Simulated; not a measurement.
Subject: the energy of the planar defects of cell A: its excess over the perfect crystal divided by two times its cross-section, so a mean of the two. Reaction: 12 AlNi (CsCl type) → cell A.

Cell A: a periodic cell of AlNi (CsCl type, Pm-3m) with two planar defects parallel to (110), composition Al12Ni12, 11.8 Å² in cross-section and 24.8 Å long, its in-plane vectors held at the host's; spin state with PBE: no moments, k-point mesh 16×11×2.
```
CELL_PARAMETERS angstrom
      2.89339     0.00000     0.00000
      0.00000     4.09187     0.00000
      0.00000     0.00000    24.83457
ATOMIC_POSITIONS crystal
  Ni 0.00000 0.00000 0.00145
  Al 0.50000 0.50000 0.00469
  Ni 0.00000 0.50000 0.08574
  Al 0.50000 0.00000 0.08381
  Ni 0.00000 0.00000 0.16657
  Al 0.50000 0.50000 0.16760
  Ni 0.00000 0.50000 0.25010
  Al 0.50000 0.00000 0.24907
  Ni 0.00000 0.00000 0.33093
  Al 0.50000 0.50000 0.33286
  Ni 0.00000 0.50000 0.41522
  Al 0.50000 0.00000 0.41197
  Ni 0.50000 0.50000 0.50145
  Al 0.00000 0.00000 0.50469
  Ni 0.50000 0.00000 0.58574
  Al 0.00000 0.50000 0.58381
  Ni 0.50000 0.50000 0.66657
  Al 0.00000 0.00000 0.66760
  Ni 0.50000 0.00000 0.75010
  Al 0.00000 0.50000 0.74907
  Ni 0.50000 0.50000 0.83093
  Al 0.00000 0.00000 0.83286
  Ni 0.50000 0.00000 0.91522
  Al 0.00000 0.50000 0.91197
```

Reference: AlNi (CsCl type, Pm-3m), 2 atoms in the cell, the relaxed perfect crystal repeated, atoms not moved again; spin state with PBE: no moments, k-point mesh 16×11×23 on the run's own vectors.

Computed with an electronic-structure code (plane waves, PAW), the program's default PAW set, cutoff 420 eV, 500 eV for r2SCAN. The structures are at rest with PBE, within the held lattices; other levels are single points on them. Neutral cells; Fermi-Dirac smearing of at most 0.10 eV in the solids, energies taken to zero width. The lattices are those relaxed with PBE, so at other levels the solids can be strained, which adds to the spread. Larger cells are relaxed from a start prepared with the learned potential CHGNet till forces fall under 0.03 eV/Å, which some starts already meet. A dispersion term (D3(BJ), or D4 for r2SCAN) was computed beside these levels and is taken off wherever the name lacks it. Static lattices, no vibrational contributions. No structure search was made; lower ones may exist. Values are for these cell sizes. The meshes may leave some tens of mJ/m² unsettled. Cell A has symmetry Imma within 0.02 Å and got no random move, so less symmetric positions, which may lie lower, weren't tried. Values are rounded to 10 mJ/m².

Q: Give the value at the level r2SCAN.

A: 800 mJ/m², for 12 AlNi (CsCl type) → cell A.

Q: How does the value move with the functional?

A: 
| Level | value (mJ/m²) | less r2SCAN |
|---|---|---|
| PBE | 720 | -80 |

The levels shown span 80 mJ/m², from PBE (720) to r2SCAN (800).

The program is a first-principles code.
